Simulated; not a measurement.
Consider this model of amorphous Si48O68N24H4 on silicon (001). Atoms 1 to 90 are the crystal's; the lateral cell is the crystal's, and c was relaxed.

```
H2N12O34Si69
1.0
   11.60362     0.00000     0.00000
    0.00000    11.60362     0.00000
    0.00000     0.00000    28.59517
Si O N H
138 68 24 4
Direct
  0.22787   0.04830   0.98894
  0.09234   0.35306   0.99411
  0.16839   0.61931   0.00618
  0.49470   0.01664   0.99538
  0.73139   0.41181   0.95580
  0.47721   0.74126   0.99711
  0.79842   0.03768   0.00993
  0.77219   0.31633   0.02646
  0.86343   0.68674   0.00331
  0.03579   0.00409   0.06481
  0.96824   0.33572   0.06185
  0.01510   0.67629   0.05647
  0.42696   0.98780   0.09961
  0.38854   0.32774   0.06353
  0.34215   0.65166   0.05472
  0.62795   0.99235   0.06098
  0.60949   0.34595   0.07385
  0.61666   0.62135   0.02694
  0.00686   0.17164   0.10938
  0.99639   0.50680   0.10549
  0.00829   0.83326   0.10780
  0.34776   0.17271   0.11692
  0.34416   0.49449   0.10878
  0.32621   0.81431   0.10715
  0.65695   0.16534   0.11169
  0.65468   0.52121   0.11676
  0.65476   0.80349   0.10607
  0.17048   0.17343   0.15816
  0.16766   0.50274   0.15267
  0.16687   0.83266   0.15755
  0.50761   0.16933   0.16656
  0.49471   0.50940   0.16450
  0.49760   0.83222   0.15753
  0.83400   0.16442   0.15399
  0.83206   0.50471   0.15599
  0.83157   0.82864   0.15087
  0.16488   0.00140   0.20306
  0.16876   0.34116   0.20362
  0.16648   0.66658   0.20440
  0.49970   0.99657   0.20797
  0.50759   0.34124   0.20921
  0.49960   0.67524   0.21043
  0.83050   0.99465   0.19964
  0.83272   0.33401   0.20141
  0.83405   0.67017   0.20393
  0.99487   0.99778   0.24847
  0.99789   0.34117   0.24921
  0.99808   0.66907   0.25216
  0.32818   0.99568   0.25149
  0.33484   0.33643   0.25109
  0.33058   0.67142   0.25370
  0.67216   0.99739   0.25161
  0.67518   0.33828   0.25430
  0.67161   0.67041   0.25513
  0.99100   0.16965   0.29239
  0.99748   0.50408   0.30086
  0.99524   0.83647   0.29964
  0.33044   0.16493   0.29516
  0.33738   0.50246   0.29766
  0.32974   0.83490   0.30223
  0.66575   0.16581   0.29801
  0.67644   0.50290   0.30332
  0.67240   0.83755   0.30254
  0.15708   0.17574   0.33740
  0.17078   0.50638   0.34382
  0.15866   0.83349   0.34787
  0.49460   0.15363   0.34314
  0.50247   0.49319   0.34536
  0.50242   0.83632   0.34763
  0.83436   0.18013   0.34387
  0.83945   0.50827   0.35454
  0.83662   0.84514   0.35275
  0.16536   0.01212   0.38487
  0.18506   0.33578   0.38611
  0.19813   0.66644   0.39274
  0.49356   0.99695   0.39930
  0.48046   0.31833   0.38763
  0.49894   0.66302   0.38865
  0.82711   0.02277   0.39614
  0.83941   0.33485   0.39872
  0.83512   0.68046   0.40388
  0.00687   0.06730   0.42816
  0.02536   0.32915   0.43751
  0.97935   0.70878   0.46438
  0.30959   0.00376   0.44080
  0.37715   0.24609   0.45605
  0.35207   0.67913   0.44422
  0.65959   0.06969   0.44109
  0.65062   0.28071   0.43246
  0.65327   0.68132   0.43978
  0.76701   0.49171   0.59588
  0.08913   0.82230   0.97454
  0.90989   0.86834   0.65502
  0.51895   0.51921   0.95495
  0.18084   0.44675   0.58571
  0.55278   0.16254   0.75703
  0.29717   0.38194   0.80844
  0.65393   0.01160   0.83618
  0.61192   0.89000   0.51163
  0.42733   0.15350   0.84614
  0.06222   0.06071   0.84559
  0.15246   0.53923   0.85690
  0.44740   0.79919   0.83871
  0.82249   0.01146   0.74601
  0.31098   0.69714   0.92066
  0.66427   0.83188   0.79088
  0.33405   0.46559   0.50315
  0.00426   0.75772   0.56830
  0.97800   0.52246   0.93730
  0.10054   0.92651   0.49850
  0.20789   0.96739   0.69490
  0.27552   0.94511   0.88985
  0.76196   0.77005   0.58709
  0.54793   0.19137   0.61527
  0.52054   0.51967   0.84397
  0.50160   0.43633   0.58436
  0.76339   0.46643   0.79196
  0.57006   0.69063   0.69807
  0.42835   0.58941   0.77290
  0.85438   0.09599   0.90539
  0.17729   0.55982   0.75527
  0.77984   0.29263   0.65813
  0.03056   0.12524   0.51706
  0.31234   0.74110   0.70524
  0.80405   0.22880   0.73606
  0.06744   0.12051   0.76539
  0.09454   0.54610   0.49797
  0.41903   0.00117   0.56499
  0.59984   0.47238   0.50706
  0.18791   0.23889   0.58935
  0.61393   0.17815   0.91411
  0.09780   0.98150   0.59724
  0.33907   0.16950   0.67827
  0.11172   0.64966   0.65679
  0.26801   0.15454   0.77116
  0.04375   0.20924   0.93142
  0.85298   0.84469   0.92874
  0.93686   0.30303   0.57801
  0.11775   0.59456   0.80553
  0.75495   0.59897   0.01129
  0.89813   0.25767   0.63030
  0.11406   0.54559   0.61784
  0.76740   0.62912   0.59437
  0.33280   0.03317   0.69109
  0.23352   0.95162   0.94606
  0.87325   0.80405   0.55554
  0.87270   0.91274   0.70981
  0.65248   0.82253   0.55967
  0.91861   0.19561   0.54153
  0.44695   0.77406   0.69755
  0.77951   0.82927   0.63818
  0.82015   0.00797   0.95104
  0.65197   0.76437   0.74336
  0.47676   0.92076   0.52308
  0.09402   0.17824   0.87808
  0.64569   0.45994   0.56600
  0.92991   0.01081   0.02708
  0.62913   0.80274   0.46792
  0.25710   0.60750   0.88227
  0.03194   0.53409   0.88524
  0.09778   0.02996   0.71920
  0.15755   0.95934   0.85925
  0.47060   0.19151   0.66214
  0.47019   0.88068   0.98041
  0.65861   0.58111   0.48259
  0.00026   0.85802   0.93178
  0.18514   0.94600   0.63887
  0.23485   0.92304   0.47984
  0.53718   0.07404   0.58478
  0.78322   0.17859   0.00961
  0.65069   0.47794   0.82617
  0.16621   0.01278   0.03845
  0.09150   0.59353   0.71027
  0.86702   0.43480   0.93324
  0.36389   0.07817   0.99976
  0.67605   0.00988   0.49522
  0.30819   0.23984   0.72470
  0.36662   0.04594   0.87397
  0.47454   0.49738   0.63308
  0.21800   0.42427   0.76176
  0.52824   0.57982   0.73283
  0.49593   0.29773   0.58436
  0.02887   0.42821   0.48105
  0.92263   0.64520   0.95289
  0.63801   0.35153   0.48492
  0.24514   0.69795   0.65732
  0.20679   0.40999   0.85133
  0.81438   0.81257   0.98697
  0.93021   0.02673   0.86499
  0.32327   0.32532   0.49926
  0.75433   0.43238   0.64748
  0.09687   0.62634   0.44516
  0.76085   0.32406   0.77429
  0.23223   0.84870   0.72288
  0.86460   0.42250   0.56634
  0.50088   0.22444   0.88533
  0.69022   0.28823   0.92888
  0.32541   0.12082   0.47348
  0.01674   0.84431   0.46486
  0.50790   0.48532   0.89735
  0.34156   0.52821   0.45310
  0.56494   0.09262   0.95567
  0.24285   0.19859   0.63858
  0.70704   0.11210   0.73328
  0.67942   0.21697   0.63181
  0.14209   0.14494   0.96673
  0.46336   0.49040   0.53112
  0.32684   0.30237   0.40464
  0.33326   0.23867   0.81570
  0.91114   0.13160   0.75108
  0.07891   0.33681   0.58126
  0.19790   0.71980   0.96065
  0.09132   0.49817   0.97826
  0.09587   0.87194   0.55516
  0.03821   0.19024   0.46295
  0.12808   0.11157   0.56551
  0.48787   0.66068   0.82308
  0.71138   0.09780   0.87929
  0.30329   0.63655   0.74763
  0.63570   0.65657   0.08677
  0.75207   0.94981   0.79319
  0.00933   0.65284   0.52242
  0.43634   0.65324   0.94942
  0.00587   0.74736   0.63371
  0.58613   0.87052   0.83886
  0.21214   0.51432   0.53182
  0.34996   0.81693   0.88550
  0.54386   0.09670   0.81046
  0.96328   0.98412   0.62439
  0.41962   0.46290   0.80494
  0.44655   0.42626   0.97648
  0.92095   0.06084   0.62715
  0.52040   0.56679   0.64378
  0.38777   0.85134   0.79783
```

Method: PBE, scalar-relativistic without spin-orbit coupling (plane waves to 420 eV, PAW).

The film was packed at random, melted and quenched on the CHGNet potential while the crystal's atoms were held, annealed with the faces free, and all was then relaxed with DFT. O and N atoms were pushed apart under 1.9 Å during the dynamics, to hinder bonds among them. The hot cell started wider than the set density and was brought back towards it in steps. It is the lowest in DFT energy of 8 quenches. It is a model cell: composition and starting density were chosen by hand. No dispersion term was used.

Cut-offs for bonds: Si-Si 2.60 Å, Si-O 2.12 Å, Si-N 2.06 Å, Si-H 1.70 Å, O-O 1.58 Å, O-N 1.64 Å, O-H 1.16 Å, N-N 1.70 Å, N-H 1.22 Å, H-H 0.90 Å. Two cations that share two anions don't count as bonded, nor two that share one unless they lie closer than Si-Si 2.38 Å.

Problem. Which bonds join crystal and film, and how many per nm² of interface (two interfaces a cell)?

Solution. Si-O: 33 (12.3 per nm²), Si-N: 13 (4.8 per nm²), Si-Si: 1 (0.4 per nm²).

Problem. Give the coordination and bond lengths of the film's atoms.

Solution. 
```yaml
Mean coordination of Si by anions: 3.42 (8 with 2, 12 with 3, 28 with 4); 9 close contacts or bonds to cations besides
Mean coordination of O: 2.06 (64 with 2, 4 with 3)
Mean coordination of N: 3.00 (24 with 3)
Mean coordination of H: 1.00 (4 with 1)
Mean Si-O bond: 1.663 Å (spread 0.068 Å)
Mean Si-N bond: 1.758 Å (spread 0.045 Å)
Mean Si-Si bond: 2.419 Å (spread 0.062 Å)
Mean Si-H bond: 1.493 Å (spread 0.006 Å)
Bond angle at Si: mean 108.8°, spread 10.3°
Bond angle at O: mean 134.9°, spread 17.1°
Bond angle at N: mean 118.2°, spread 15.4°
```

Problem. How many Si atoms have 0, 1, 2, 3 and 4 or more oxygen neighbours?

Solution. 0: 74, 1: 21, 2: 19, 3: 16, 4: 8.
